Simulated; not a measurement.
Adsorption energy and surface dipole of F on the 1x1 (111) surface of ScAl3 (cut with top plane 3 Al + Sc), one in a 1x1 cell, started at the site 'hollow Al-Al-Sc over Al at depth 4.9 Å', worked from the runs' numbers; total energies count from the potentials' own zero.

Host crystal: ScAl3, a metal or without a clear band gap (PBE).

These are PBE (plane waves to 420 eV, PAW) values and carry that method's errors.

Slab: 17 atoms, 7.4 Å thick at the start under the adsorbate (thin: gaps and levels are the slab's own); k 6x6x1, smearing 0.1 eV, dipole-corrected; 8 atoms held, the rest relaxed; start symmetry kept, larger cells not searched; no spin, no spin-orbit, no U, no dispersion correction. At the end F sits in the hollow, 2.08 Å from two Al and 2.17 Å from one Sc. In PBE it is, or lies within 0.03 eV of, the lowest of the starts that converged.

| quantity | value |
|---|---|
| slab with the adsorbate | -15805.785 eV |
| clean slab, same cell and mesh | -14996.012 eV |
| reference, ½ F2(g) | -805.593 eV |
| area of the cell | 29.20 Å² |
| change of the step from the bottom to the top vacuum level | -0.162 eV |

### Question
What is the adsorption energy against this reference?

### Answer
E(slab + adsorbate) − E(slab) − E(reference) = -4.18 eV, so in this state the adsorbate is more stable than in the reference, at a coverage of 3.42 a nm².

### Question
What dipole does adsorption add to the slab along the outward normal (Helmholtz relation, ε₀ = 0.005526 e/(V·Å))?

### Answer
p = −ε₀·A·ΔV = 0.026 e·Å = 0.13 D; its positive end points to the vacuum, which lowers the vacuum level.
